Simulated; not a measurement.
Co on the Si site (Co_Si) in 4H silicon carbide: one set of geometries, relaxed with PBE, evaluated (PAW, plane waves to 420 eV, 500 eV under r2SCAN) with PBE, r2SCAN.

Set-up: 256-site cell; 2×2×1 shifted k-points; start: the Si(k) site; charged states image-corrected; no Hubbard U; not converged in cell size; flagged in the runs: a host whose relaxation on this sampling wasn't shown to rest.

```
quantity                                                               PBE  r2SCAN
--------------------------------------------------------------------  ----  ------
host gap (eV)                                                         2.22     ___
ε(0/−1) above the VBM (eV)                                            1.31     ___
neutral formation energy against hcp Co, ferromagnetic, silicon (eV)  3.93     ___
largest moment on one atom at charge 0 (μB)                           0.58     ___
largest moment on one atom at charge −1 (μB)                          1.19     ___
```

Question: Given the lower rungs, what does r2SCAN give?

Answer: 
- host gap (eV), r2SCAN: 2.59
- ε(0/−1) above the VBM (eV), r2SCAN: 1.25
- neutral formation energy against hcp Co, ferromagnetic, silicon (eV), r2SCAN: 4.12
- largest moment on one atom at charge 0 (μB), r2SCAN: 0.79
- largest moment on one atom at charge −1 (μB), r2SCAN: 1.46

The program is a quantum-chemistry and plane-wave code.
